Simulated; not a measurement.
Starting structure for the (21-32) surface of hcp Os in its 1x1 cell, outermost plane spacing 0.56 Å in the ideal cut (one of several cuts of this face).

```yaml
crystal:
  lattice:
    - [5.14565, 0.00000, 0.00000]
    - [2.19722, 6.66388, 0.00000]
    - [0.00000, 0.00000, 27.00000]
  atoms:
    - { symbol: Os, position: [0.31118, 0.02447, 0.30467] }
    - { symbol: Os, position: [0.77470, 0.10988, 0.32523] }
    - { symbol: Os, position: [0.00647, 0.40259, 0.33551] }
    - { symbol: Os, position: [0.47000, 0.48800, 0.35607] }
    - { symbol: Os, position: [0.70176, 0.78070, 0.36635] }
    - { symbol: Os, position: [0.16529, 0.86612, 0.38691] }
    - { symbol: Os, position: [0.39705, 0.15882, 0.39719] }
    - { symbol: Os, position: [0.86058, 0.24423, 0.41776] }
    - { symbol: Os, position: [0.09235, 0.53694, 0.42804] }
    - { symbol: Os, position: [0.55588, 0.62235, 0.44860] }
    - { symbol: Os, position: [0.78764, 0.91506, 0.45888] }
    - { symbol: Os, position: [0.25117, 0.00047, 0.47944] }
    - { symbol: Os, position: [0.48293, 0.29317, 0.48972] }
    - { symbol: Os, position: [0.94646, 0.37859, 0.51028] }
    - { symbol: Os, position: [0.17823, 0.67129, 0.52056] }
    - { symbol: Os, position: [0.64176, 0.75670, 0.54112] }
    - { symbol: Os, position: [0.87352, 0.04941, 0.55140] }
    - { symbol: Os, position: [0.33705, 0.13482, 0.57196] }
    - { symbol: Os, position: [0.56881, 0.42753, 0.58224] }
    - { symbol: Os, position: [0.03234, 0.51294, 0.60281] }
    - { symbol: Os, position: [0.26411, 0.80564, 0.61309] }
    - { symbol: Os, position: [0.72764, 0.89105, 0.63365] }
    - { symbol: Os, position: [0.95940, 0.18376, 0.64393] }
    - { symbol: Os, position: [0.42293, 0.26917, 0.66449] }
    - { symbol: Os, position: [0.65469, 0.56188, 0.67477] }
    - { symbol: Os, position: [0.11822, 0.64729, 0.69533] }
```

These are PBE (plane waves to 420 eV, PAW) values and carry that method's errors.

Slab: 26 atoms, 10.5 Å thick at the start; k 8x6x1, smearing 0.1 eV, dipole-corrected; all atoms relaxed; start symmetry kept, larger cells not searched; no spin, no spin-orbit, no U.

Q: Which atoms move most when this structure relaxes, how far, and what energy is gained?

A: the energy falls by 1.02 eV. Moves over a fifth of the largest (Å, atoms counted from 1):

```tsv
atom	Δx	Δy	Δz
Os1	0.03	0.10	0.17
Os26	-0.03	-0.10	-0.17
Os3	-0.01	-0.06	0.13
Os24	0.01	0.06	-0.13
Os2	0.00	-0.02	0.08
Os25	0.00	0.02	-0.08
Os6	0.01	-0.02	-0.07
Os21	-0.01	0.02	0.07
Os4	0.04	-0.02	0.05
Os23	-0.04	0.02	-0.05
Os5	-0.02	-0.04	0.00
Os7	-0.03	0.01	0.02
Os20	0.03	-0.01	-0.02
Os22	0.02	0.04	0.00
```

Path of the relaxation:

```
step  E − E_final (eV)  largest force component (eV/Å)
----  ----------------  ------------------------------
1                1.019                           2.369
2                0.160                           0.950
3                0.032                           0.173
4                0.004                           0.109
5                0.001                           0.060
7                0.000                           0.013
```
